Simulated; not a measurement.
**A computed series for Ga2O3: pressure series**

The reference is Ga2O3 (space group C2/m, No. 12; a = 12.2557 Å, b = 3.0391 Å, c = 5.8084 Å, α = γ = 90.00°, β = 103.81°).

Cell and atoms are relaxed at each pressure.

All numbers come from Kohn–Sham DFT with the r2SCAN functional, run with PAW and 500 eV plane waves, no spin-orbit coupling.

Notes on the quantities. enthalpy: H = E + PV relative to the base's energy.

| change | enthalpy | band gap | smallest direct gap |
|---|---|---|---|
| base | – | 3.02 eV | 3.05 eV |
| pressure −2 GPa | -0.13 eV/atom | 2.93 eV | 2.96 eV |
| pressure −1 GPa | -0.07 eV/atom | 2.98 eV | 3.01 eV |
| pressure 0.9 GPa | +0.06 eV/atom | 3.06 eV | 3.09 eV |
| pressure 2.1 GPa | +0.14 eV/atom | 3.11 eV | 3.15 eV |
| pressure 4.5 GPa | +0.29 eV/atom | 3.22 eV | 3.25 eV |
| pressure 9 GPa | +0.58 eV/atom | 3.40 eV | 3.43 eV |
| pressure 15 GPa | +0.95 eV/atom | 3.63 eV | 3.65 eV |
| pressure 22.5 GPa | +1.39 eV/atom | 3.89 eV | 3.91 eV |
| pressure 30 GPa | +1.81 eV/atom | 4.08 eV | 4.11 eV |

Load acts through the strain it causes; cell and atoms are relaxed under it. Stability against distortions was not tested. Between 15 and 22.5 GPa the relaxation moves to a distinctly denser structure with the same space group: a drops from 11.81 to 10.69 Å while c grows from 5.72 to 6.05 Å. The rows at 22.5 and 30 GPa therefore don't describe the simply compressed starting structure. Other competing high-pressure phases were not computed.
